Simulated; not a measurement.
Method: PBE-D3(BJ), PAW, 420 eV (no spin-orbit coupling).

One of the cells below gave these results:

| Item | Value |
|---|---|
| Pressure (mean of the normal stresses) | -2.6 GPa |
| Band gap | 0.44 eV |
| Gap character | indirect, k = (0.083, 0.083, 0) in the run's primitive reciprocal basis → M |

Cell A:

```xyz
4
Lattice="3.8835 0.0000 0.0000 0.0000 3.8835 0.0000 0.0000 0.0000 4.7185" Properties=species:S:1:pos:R:3 pbc="T T T"
Sn     1.9418     0.0000     1.1423
Sn     0.0000     1.9418     3.5762
O      0.0000     0.0000     0.0000
O      1.9418     1.9418     0.0000
```

Cell B:

```xyz
4
Lattice="4.0554 0.0000 0.0000 0.0000 4.0554 0.0000 0.0000 0.0000 5.0294" Properties=species:S:1:pos:R:3 pbc="T T T"
Sn     2.0277     0.0000     1.0967
Sn     0.0000     2.0277     3.9326
O      0.0000     0.0000     0.0000
O      2.0277     2.0277     0.0000
```

Cell C:

```xyz
4
Lattice="3.9127 0.0000 0.0000 0.0000 3.9127 0.0000 0.0000 0.0000 4.8524" Properties=species:S:1:pos:R:3 pbc="T T T"
Sn     1.9563     0.0000     1.1390
Sn     0.0000     1.9563     3.7134
O      0.0000     0.0000     0.0000
O      1.9563     1.9563     0.0000
```

Which cell is it?

Cell C, which is SnO after the change isotropic strain +1.97 %. The others: cell A has pressure -1.3 GPa and band gap 0.18 eV; cell B has pressure -5.7 GPa and band gap 1.14 eV.

Stability against distortions to lower symmetry was not tested. No other phases were tried; the real material may already have changed phase under such loads. A zero or small gap at this level can be the functional's error rather than a property of the material.
